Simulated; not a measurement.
Consider the surface energy of the Sn(100) slab, the mean of its two faces. Reaction: 12 Sn (white tin) → cell A.

Cell A: a slab of Sn (white tin, I4₁/amd) cut along (100), 12 atoms, rectangular cell of 5.95 × 3.22 Å (19.1 Å²), symmetry Pmna within 0.02 Å, 14.8 Å thick under 16 Å of vacuum, in-plane vectors held at the crystal's; planes from bottom to top: Sn2 × 6; all atoms within 0.5 Å of the crystal's sites, in a cell too small to show a reconstruction; spin state with PBE: run without spin, k-point mesh 8×14×1.
```yaml
crystal:
  lattice:
    - [5.94769, 0.00000, 0.00000]
    - [0.00000, 3.21557, 0.00000]
    - [0.00000, 0.00000, 30.86922]
  atoms:
    - { symbol: Sn, position: [0.50000, 0.49906, 0.26056] }
    - { symbol: Sn, position: [0.00000, 0.25094, 0.26056] }
    - { symbol: Sn, position: [0.00000, 0.00215, 0.35525] }
    - { symbol: Sn, position: [0.50000, 0.74785, 0.35525] }
    - { symbol: Sn, position: [0.50000, 0.50065, 0.45250] }
    - { symbol: Sn, position: [0.00000, 0.24935, 0.45250] }
    - { symbol: Sn, position: [0.00000, 0.00065, 0.54750] }
    - { symbol: Sn, position: [0.50000, 0.74935, 0.54750] }
    - { symbol: Sn, position: [0.50000, 0.50215, 0.64475] }
    - { symbol: Sn, position: [0.00000, 0.24785, 0.64475] }
    - { symbol: Sn, position: [0.00000, 0.99906, 0.73944] }
    - { symbol: Sn, position: [0.50000, 0.75094, 0.73944] }
```

Reference: Sn (white tin, I4₁/amd), 2 atoms in the cell, the relaxed perfect crystal repeated, atoms not moved again, k-point mesh 8×14×16 on the run's own vectors.

All numbers come from an electronic-structure code, plane waves with PAW, the program's default PAW set, cutoff 500 eV. The structures are at rest with PBE, within the held lattices; other levels are single points on them. Neutral cells; Fermi-Dirac smearing of at most 0.10 eV in the solids, energies taken to zero width. The lattices are those relaxed with PBE, so at other levels the solids can be strained. A dispersion term (D3(BJ), or D4 for r2SCAN) was computed beside these levels and is taken off wherever the name lacks it. No zero-point or thermal terms. Cells are local rest points, mostly with their start's symmetry. The runs are scalar-relativistic, without spin-orbit coupling. Values are for these cell sizes.

Predict the value from r2SCAN.

0.46 J/m², for 12 Sn (white tin) → cell A.
